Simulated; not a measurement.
**Response to strain in HfO2**

Start from HfO2 (space group P4_2/nmc, No. 137; a = 3.605 Å, c = 5.265 Å). Axes: x, y, z lie along a, b, c of the conventional cell.

Strains are applied to the cell and any free atomic positions relax; under biaxial strain the out-of-plane vector relaxes too.

Levels (PAW, earlier PAW set): PBE (420 eV, no spin-orbit coupling); PBEsol (420 eV, no SOC).

The base cell above is that of PBE; each level relaxes its own structures.

| case | band gap, PBE | band gap, PBEsol |
|---|---|---|
| biaxial strain −2.42 %, plane normal [001], relaxed out of plane | 4.69 eV | 4.51 eV |
| biaxial strain −1.23 %, plane normal [001], relaxed out of plane | 4.69 eV | 4.54 eV |
| biaxial strain −0.14 %, plane normal [001], relaxed out of plane | 4.67 eV | 4.57 eV |
| isotropic strain +1.49 % | 4.57 eV | [?] |
| uniaxial strain ε_xx = +2.79 % | 4.49 eV | 4.41 eV |
| uniaxial strain ε_xx = +5.25 % | 4.28 eV | [?] |
| uniaxial strain ε_zz = −2.61 % | 4.50 eV | [?] |
| tensor shear ε_xy = −0.91 % | 4.64 eV | [?] |

Problem. What belongs in the blanks?

Solution. 
- isotropic strain +1.49 %, band gap, PBEsol: 4.52 eV
- uniaxial strain ε_xx = +5.25 %, band gap, PBEsol: 4.20 eV
- uniaxial strain ε_zz = −2.61 %, band gap, PBEsol: 4.39 eV
- tensor shear ε_xy = −0.91 %, band gap, PBEsol: 4.54 eV

PBE lies above PBEsol in every row, by 0.06 eV to 0.19 eV. They disagree on the order of biaxial strain −0.14 %, plane normal [001], relaxed out of plane and biaxial strain −2.42 %, plane normal [001], relaxed out of plane and of 2 more pairs.

With Hf present, leaving out spin-orbit coupling can change the band edges. Whether these cells are dynamically stable was not tested. This is not the structure that HfO2 has at room temperature and ambient pressure.
